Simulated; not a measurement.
Consider this model of liquid or glassy (it is in mid-quench) germanium selenide (Ge$_{45}$Se$_{45}$). The frame is taken from the quench, at a set temperature of 585 K (mean kinetic temperature of the ramp that ends there 641 K), run with the CHGNet potential and a short-range wall. The volume is set by the preparation, not predicted. It is a model cell: composition and starting density were chosen by hand, and all elements were melted together. Levels lie close to the Fermi energy in this frame, and no moments were tried. The stretch lasted under a few ps.

```yaml
crystal:
  lattice:
    - [13.46141, 0.00000, 0.00000]
    - [0.00000, 13.46141, 0.00000]
    - [0.00000, 0.00000, 13.46141]
  atoms:
    - { symbol: Ge, position: [0.58514, 0.32022, 0.65593] }
    - { symbol: Ge, position: [0.08261, 0.19667, 0.58984] }
    - { symbol: Ge, position: [0.46078, 0.50129, 0.47931] }
    - { symbol: Ge, position: [0.74906, 0.74201, 0.05312] }
    - { symbol: Ge, position: [0.09784, 0.04593, 0.80981] }
    - { symbol: Ge, position: [0.77341, 0.54519, 0.47608] }
    - { symbol: Ge, position: [0.31208, 0.73003, 0.84886] }
    - { symbol: Ge, position: [0.59535, 0.61603, 0.50573] }
    - { symbol: Ge, position: [0.83648, 0.46503, 0.63339] }
    - { symbol: Ge, position: [0.83693, 0.91046, 0.91726] }
    - { symbol: Ge, position: [0.23229, 0.53362, 0.89815] }
    - { symbol: Ge, position: [0.78579, 0.29223, 0.88390] }
    - { symbol: Ge, position: [0.77081, 0.70555, 0.24923] }
    - { symbol: Ge, position: [0.56924, 0.72175, 0.65188] }
    - { symbol: Ge, position: [0.43516, 0.67481, 0.29771] }
    - { symbol: Ge, position: [0.38072, 0.85345, 0.05828] }
    - { symbol: Ge, position: [0.67300, 0.08760, 0.70722] }
    - { symbol: Ge, position: [0.45586, 0.23517, 0.11255] }
    - { symbol: Ge, position: [0.55313, 0.61809, 0.93577] }
    - { symbol: Ge, position: [0.87350, 0.33797, 0.07408] }
    - { symbol: Ge, position: [0.37830, 0.39867, 0.26762] }
    - { symbol: Ge, position: [0.40144, 0.82580, 0.46667] }
    - { symbol: Ge, position: [0.80326, 0.68312, 0.72483] }
    - { symbol: Ge, position: [0.05266, 0.55283, 0.36863] }
    - { symbol: Ge, position: [0.85206, 0.06062, 0.17244] }
    - { symbol: Ge, position: [0.95549, 0.58441, 0.98814] }
    - { symbol: Ge, position: [0.96335, 0.18868, 0.10342] }
    - { symbol: Ge, position: [0.09925, 0.22566, 0.87064] }
    - { symbol: Ge, position: [0.18032, 0.93713, 0.35376] }
    - { symbol: Ge, position: [0.89420, 0.19182, 0.48343] }
    - { symbol: Ge, position: [0.26823, 0.13133, 0.52012] }
    - { symbol: Ge, position: [0.41925, 0.43535, 0.06098] }
    - { symbol: Ge, position: [0.16371, 0.32869, 0.14363] }
    - { symbol: Ge, position: [0.91958, 0.67688, 0.48767] }
    - { symbol: Ge, position: [0.42803, 0.09659, 0.99663] }
    - { symbol: Ge, position: [0.15779, 0.82382, 0.10326] }
    - { symbol: Ge, position: [0.97749, 0.81063, 0.79946] }
    - { symbol: Ge, position: [0.58960, 0.12979, 0.87086] }
    - { symbol: Ge, position: [0.69456, 0.82638, 0.85562] }
    - { symbol: Ge, position: [0.43852, 0.12304, 0.36778] }
    - { symbol: Ge, position: [0.19494, 0.99802, 0.61764] }
    - { symbol: Ge, position: [0.42866, 0.62374, 0.76906] }
    - { symbol: Ge, position: [0.89022, 0.44240, 0.23576] }
    - { symbol: Ge, position: [0.00838, 0.95025, 0.04695] }
    - { symbol: Ge, position: [0.70578, 0.17143, 0.27392] }
    - { symbol: Se, position: [0.72604, 0.56170, 0.98492] }
    - { symbol: Se, position: [0.27956, 0.06470, 0.75987] }
    - { symbol: Se, position: [0.45758, 0.02839, 0.52202] }
    - { symbol: Se, position: [0.50232, 0.93211, 0.93094] }
    - { symbol: Se, position: [0.83045, 0.13321, 0.81712] }
    - { symbol: Se, position: [0.87261, 0.81371, 0.61702] }
    - { symbol: Se, position: [0.51797, 0.54164, 0.17553] }
    - { symbol: Se, position: [0.68239, 0.20852, 0.56235] }
    - { symbol: Se, position: [0.19253, 0.28867, 0.48510] }
    - { symbol: Se, position: [0.23527, 0.29555, 0.98057] }
    - { symbol: Se, position: [0.18858, 0.84736, 0.53035] }
    - { symbol: Se, position: [0.96862, 0.38199, 0.39820] }
    - { symbol: Se, position: [0.69109, 0.41594, 0.77703] }
    - { symbol: Se, position: [0.35374, 0.94509, 0.33221] }
    - { symbol: Se, position: [0.44830, 0.45799, 0.87771] }
    - { symbol: Se, position: [0.51904, 0.36217, 0.37086] }
    - { symbol: Se, position: [0.73432, 0.94878, 0.08268] }
    - { symbol: Se, position: [0.21713, 0.61002, 0.72656] }
    - { symbol: Se, position: [0.95327, 0.36731, 0.90945] }
    - { symbol: Se, position: [0.97846, 0.62572, 0.79930] }
    - { symbol: Se, position: [0.55217, 0.08256, 0.24030] }
    - { symbol: Se, position: [0.92596, 0.76354, 0.34760] }
    - { symbol: Se, position: [0.05824, 0.58946, 0.55253] }
    - { symbol: Se, position: [0.65707, 0.91062, 0.68243] }
    - { symbol: Se, position: [0.41420, 0.40738, 0.62453] }
    - { symbol: Se, position: [0.08582, 0.21500, 0.25078] }
    - { symbol: Se, position: [0.40941, 0.81550, 0.66751] }
    - { symbol: Se, position: [0.61977, 0.76291, 0.37350] }
    - { symbol: Se, position: [0.30673, 0.22668, 0.21902] }
    - { symbol: Se, position: [0.79179, 0.05095, 0.38676] }
    - { symbol: Se, position: [0.99289, 0.95790, 0.23823] }
    - { symbol: Se, position: [0.00900, 0.01051, 0.62858] }
    - { symbol: Se, position: [0.69815, 0.27350, 0.06206] }
    - { symbol: Se, position: [0.05454, 0.48336, 0.12142] }
    - { symbol: Se, position: [0.18201, 0.30569, 0.72984] }
    - { symbol: Se, position: [0.22018, 0.76146, 0.27219] }
    - { symbol: Se, position: [0.12200, 0.87133, 0.90003] }
    - { symbol: Se, position: [0.92493, 0.27117, 0.64892] }
    - { symbol: Se, position: [0.27143, 0.66611, 0.02042] }
    - { symbol: Se, position: [0.50302, 0.80545, 0.17699] }
    - { symbol: Se, position: [0.72954, 0.50886, 0.30481] }
    - { symbol: Se, position: [0.29892, 0.53173, 0.38176] }
    - { symbol: Se, position: [0.27436, 0.01190, 0.08929] }
    - { symbol: Se, position: [0.47438, 0.20950, 0.74529] }
    - { symbol: Se, position: [0.92888, 0.75553, 0.07690] }
```

Computed with PBE, scalar-relativistic without spin-orbit coupling, PAW (unnamed code default set, large-core Se) (plane waves to 420 eV). Sampling: one k-point at (1/4, 1/4, 1/4); Fermi-Dirac width 0.05 eV; no spin polarisation. One k-point is coarse where levels lie close to the Fermi energy, as here: forces can move by some tenths of an eV/Å on a denser mesh.

Q: What static pressure (without the ions' kinetic part) does the frame have on this sampling and cutoff?

A: 1.00 GPa

Q: List the forces that the calculation returns.

A: 
```
atom     Fx     Fy     Fz
----  -----  -----  -----
Ge1   -0.97   0.50   0.73
Ge2   -0.19   0.75   1.16
Ge3   -1.23  -1.21  -0.65
Ge4   -0.87  -0.09  -0.05
Ge5   -0.17  -0.88   0.04
Ge6   -0.36   0.06   0.26
Ge7   -1.11   1.57  -0.08
Ge8    1.24   1.22  -0.88
Ge9    0.43  -0.29   0.88
Ge10   1.06   1.39   0.89
Ge11  -0.19  -1.10  -0.39
Ge12  -0.70  -0.03   0.04
Ge13  -0.89  -0.34   0.79
Ge14  -0.36   0.48   1.25
Ge15   0.17   0.44  -0.26
Ge16   0.01   0.31  -0.27
Ge17   0.33   0.23   0.16
Ge18   0.66   0.56   0.66
Ge19   0.19  -0.11   0.43
Ge20  -0.51   0.84   0.80
Ge21  -0.13   0.89  -0.23
Ge22  -0.17   0.17   0.90
Ge23  -0.56  -0.40   0.36
Ge24   0.51  -0.32  -0.11
Ge25  -0.56  -0.74   0.65
Ge26  -0.86   0.06  -0.22
Ge27   1.39  -1.07   0.37
Ge28   0.24   1.42   0.39
Ge29  -0.86  -0.38   0.10
Ge30   0.13  -0.01  -0.43
Ge31   1.22   0.08  -1.19
Ge32  -0.27  -0.05   0.74
Ge33   0.56   0.69  -0.40
Ge34  -1.31  -0.58   2.53
Ge35  -0.82  -1.27  -0.85
Ge36   0.68  -0.24   0.46
Ge37  -0.21   0.25   0.00
Ge38  -0.58   0.01   0.00
Ge39  -1.37  -0.95  -0.95
Ge40  -1.24   0.38   0.65
Ge41  -0.60  -0.18  -0.03
Ge42   0.88  -0.48  -1.08
Ge43   0.63  -0.08   0.19
Ge44  -0.48   0.18  -0.16
Ge45   0.60   0.36   0.25
Se46   0.24  -0.08  -0.12
Se47  -0.22  -0.72  -0.08
Se48   0.55  -0.74   0.98
Se49   0.01   0.36   0.03
Se50   0.00  -0.86   0.02
Se51   0.26  -0.99  -0.66
Se52  -0.14   0.04  -0.87
Se53   0.46  -0.63  -0.84
Se54   0.43   0.45  -0.88
Se55  -0.21  -0.29  -0.21
Se56   0.68  -0.73  -0.34
Se57  -0.41   0.43  -0.41
Se58  -0.01   0.13  -0.67
Se59   0.92   1.14  -1.12
Se60   0.15   0.37   0.25
Se61   0.38  -0.48   0.60
Se62   0.54   0.54  -0.06
Se63   0.79   0.11   0.87
Se64  -0.19   0.18  -0.22
Se65   0.05   0.20   0.08
Se66   0.51  -0.28  -1.20
Se67   0.20   0.77  -2.09
Se68   0.08   0.01  -0.23
Se69   0.15  -0.48   0.20
Se70   0.61   0.30  -0.15
Se71  -1.58  -0.91  -0.62
Se72   0.60  -0.41  -0.30
Se73   0.06  -0.92   0.22
Se74   0.34  -0.37   0.41
Se75  -0.24   0.17  -0.15
Se76  -0.39   0.38  -0.31
Se77   0.36   0.05   0.59
Se78   0.56   0.09  -1.14
Se79   0.44   0.15   0.35
Se80  -1.01  -0.58   0.20
Se81  -0.40   0.14  -0.08
Se82   0.67   0.02  -0.70
Se83  -0.34   0.91   0.30
Se84   0.09   0.13   0.50
Se85   0.08   0.16  -0.09
Se86  -0.14   0.78  -0.08
Se87   0.12  -0.18   0.41
Se88   0.41  -0.31   0.01
Se89   0.09   0.09   0.52
Se90   1.09  -0.18  -0.38
```
(forces in eV/Å)
